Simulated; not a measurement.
A bare RuAl wire along [100], square section, 18 atoms a period, relaxed period 2.954 Å, atoms relaxed at each strain.

| strain | energy (meV a period) | axial force (nN) |
|---|---|---|
| -0.015 | +31.2 | -2.27 |
| +0.015 | +30.0 | +2.17 |

Method: PBE (plane waves to 420 eV, PAW). Mesh 1×1×20. No spin polarisation, so a magnetic state wasn't tested. One-dimensional cell, images about 11 Å apart. An idealised model, cut from the bulk lattice. It keeps the symmetry and period of its start, so it need not be a minimum against all distortions. Buckling under compression is shut out by symmetry and the short period. Energies are free energies at a Fermi–Dirac width of 0.05 eV, from the unstrained cell.

Largest distance between nuclei across the axis 10.2 Å.

Task: Work out the axial stiffness dF/dε in two ways, and what it means for a modulus.

Result: From the forces: (+2.17 − (-2.27))/0.030 = 148 nN. From the energies: (E₊ + E₋)/(ε² c) = 0.0612 eV/(0.015² × 2.954 Å) = 92.1 eV/Å = 148 nN. The two agree to within 1 %. A modulus needs an area, which is a convention at this size: a disc as wide as the nuclei (10.2 Å) gives 181 GPa, one 2.5 Å wider 117 GPa.
